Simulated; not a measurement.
Worked example: relaxation of the atoms of CsBr (P4mm, 2 atoms in the cell) in the unnamed code.

Method: PBE (plane waves, PAW; the unnamed code).

The change in words: one atom moved by 0.15 angstrom; relax: default → atoms; relax.f_tol: default → 0.03 eV/Å. Reference geometry:
```xyz
2
Lattice="4.2686 0.0000 0.0000 0.0000 4.2686 0.0000 0.0000 0.0000 4.2686" Properties=species:S:1:pos:R:3 pbc="T T T"
Cs     0.0000     0.0000     0.0000
Br     2.1343     2.1343     2.1343
```

Reference input (self-consistent single point, DFT, PBE, plane waves, default PAW files): basis.ecutwfc = 420 eV; kpoints.mp_grid.grid = 6 6 6; hamiltonian.xc = pbe; hamiltonian.pseudopotentials = {kind: paw} (the program's default PAW files); scf.occupations.method = fermi_dirac; scf.occupations.width = 0.02 eV. This run's input differs from it in these lines:

```diff
@@ -7,3 +7,3 @@
   atoms:
-    - { symbol: Cs, position: [0.000000, 0.000000, 0.000000] }
+    - { symbol: Cs, position: [0.000000, 0.000000, 0.035141] }
     - { symbol: Br, position: [0.500000, 0.500000, 0.500000] }
@@ -22,2 +22,4 @@
     width: 0.02 eV
+relax:
+  f_tol: 0.03
 output:
```

Output (repeated stretches shortened):

```
   [... SCF lines of the steps left out ...]
relax step   1: F+E_penalty+E_count = -8457.44730484 eV  Δ(F+E_penalty+E_count) = +0.000e0 eV  max|allowed force component| = 1.423e-1 eV/Å  Δτ_max = 0.0000 Å  (6 SCF iters, dr2 threshold 2.25e-5 eV, accepted)
relax step   2: F+E_penalty+E_count = -8457.45431592 eV  Δ(F+E_penalty+E_count) = -7.011e-3 eV  max|allowed force component| = 8.280e-2 eV/Å  Δτ_max = 0.0312 Å  (4 SCF iters, dr2 threshold 1.26e-6 eV, accepted)
relax step   3: F+E_penalty+E_count = -8457.45793376 eV  Δ(F+E_penalty+E_count) = -3.618e-3 eV  max|allowed force component| = 3.873e-3 eV/Å  Δτ_max = 0.0418 Å  (5 SCF iters, accepted)
the relaxation is at rest under the 8 symmetry operations that the run kept from its start: a minimum is not shown …
Stability not checked: this state was not tested for a lower state beside it, because too few of the mixer's solves of this state at the end of the SCF gave a …
Free energy (F): -8457.457934 eV
Internal energy: -8457.457934 eV  (E = F + TS)
E sigma→0 (E₀):  -8457.457934 eV
Fermi energy:    5.510402 eV
--- Forces (eV/Å), atoms counted from 1 ---
  atom   1  Cs     0.00000000     0.00000000    -0.00389927
  atom   2  Br     0.00000000     0.00000000     0.00384752
   [... lines left out ...]
  The stress holds the Pulay correction. Without it, at fixed plane waves, as pw.x and ABINIT print it: P = 1.2672 GPa
--- Relaxed structure (3 steps of the walk, 3 accepted, 0 SCFs on fresh bases) ---
  F+E_penalty+E_count = -8457.45793376 eV   max|allowed force component| = 3.873e-3 eV/Å
  atoms:
    - { symbol: Cs, position: [1.1279766808326221e-35, 0.0, 0.01805358033528622] }
    - { symbol: Br, position: [0.5, 0.5, 0.5170874196647138] }
```

The run converged.  The full log also holds: “iter 3 did not close the SCF: its close was put off for the readings that it lacked (scf_convergence_deferred on its scf_iter line)”. The full log also holds: “iter 4 did not close the SCF: its close was put off for the readings that it lacked (scf_convergence_deferred on its scf_iter line)”.

Summary of the result:
| Quantity | Value |
|---|---|
| Free energy E − TS (on the zero of these files) | -8457.4579 eV |
| Top of the valence band (on the code's own zero) | 3.20 eV |
| Gap on the k-point mesh | 4.57 eV |
| Pressure | 1.27 GPa |
| Largest force (vector length) | 0.004 eV/Å |
| Relaxation steps | 3 |

The starting cell has typed, rounded lattice constants, without a prior relaxation at this level. Its lattice was rescaled by up to half a per cent. For this run, on top of that: one atom moved by 0.15 angstrom. The relaxation keeps the symmetry of its start, so its end need not be a minimum. The unnamed code's pressure includes its estimate of the finite-basis (Pulay) stress.

Keys are those of the unnamed code.
